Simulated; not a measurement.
Band offset of GaP/BeTe (110) on Si by the potential line-up, from a (110) superlattice of 7 layers of GaP and 7 of BeTe (both in the zinc blende type), in-plane lattice that of Si; the cell holds Ga7P7Be7Te7. Offsets are the edge of BeTe less that of GaP.

Methods: PBE (plane waves to 420 eV, PAW); HSE06 (plane waves to 420 eV, PAW). Geometries and values that name no level are of the first. Scalar-relativistic, without spin–orbit coupling; with elements this heavy it can move edges by tenths of an eV. Its k-point mesh 6×5×1, Fermi–Dirac width 0.01 eV. HSE06 ran on meshes of its own (5×4×5); its edges and gaps are taken over the mesh and over extra points off it, mostly where PBE has its edges.

```json
[
 {"quantity (eV)": "valence edge over the bulk's mean potential (HSE06)", "GaP": "3.038", "BeTe": "1.039"},
 {"quantity (eV)": "conduction edge over the same (HSE06)", "GaP": "5.296", "BeTe": "3.128"}
]
```

In the superlattice the mean electrostatic potential energy in BeTe lies +2.265 eV against that in GaP (PBE).

Question: Work out the offsets and the type of alignment.

Answer: Valence: 1.039 − (3.038) + (+2.265) = +0.27 eV. Conduction: 3.128 − (5.296) + (+2.265) = +0.10 eV. The junction is type II (staggered).
